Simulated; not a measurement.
ZrS2: transverse stress against strain

ZrS2 (1T layered, P-3m1, 21.814 Å³/atom at rest, c along z) under a strain ε along c (axis z), the other axes held. PBE-D3(BJ) in a plane-wave DFT program (PAW, default set), 420 eV, 10×10×6 Γ-centred mesh, Fermi-Dirac smearing 0.05 eV; ions are relaxed within the symmetry of each cell. Stress is positive for a compressed cell.

Here s stands for strain and y for stress xx.

| strain (%) | stress xx (GPa) |
|---|---|
| -1.50 | 0.16 |
| -1.00 | 0.11 |
| -0.50 | 0.05 |
| 0.00 | 0.00 |
| 0.50 | -0.04 |
| 1.00 | -0.07 |
| 1.50 | -0.11 |
| 3.00 | ? |

Q: Fit y against s with a straight line, and predict the withheld value at s = 3.00.

A: Means: s 0, y 0.014. About the means, the sum of products is -0.63000 and the sum of squares of s is 7.0000; the slope is their ratio. Least squares gives y = 0.014 - 0.0900·s. Residuals (row less fit): 0.011, 0.006, -0.009, -0.014, -0.009, 0.006, 0.011; standard error 0.012 (degrees of freedom: 5). The slope gives the elastic constant C13 = 9.0 ± 0.4 GPa. At the withheld row, y = 0.014 - 0.0900 × 3.0 = -0.256 GPa. The calculation gives -0.18 GPa, 0.076 GPa above the prediction (22.4 % of the range of y with the withheld row included). The row lies outside the fitted rows, so this is an extrapolation. From the scatter of the fitted rows alone, a prediction at this place has a standard error of 0.018 GPa, so the miss is 4.2 times that.

One order more, fitted to all 13 runs of the series, follows each within 0.01, so the miss is the next term of a smooth law. Rows are the converged runs of the series near zero and its far end; series whose fitted rows scatter by over a few per cent of the range, as at a crossing or softening among them, aren't shown in this form. Most that stay on the fit to the last digits aren't either.
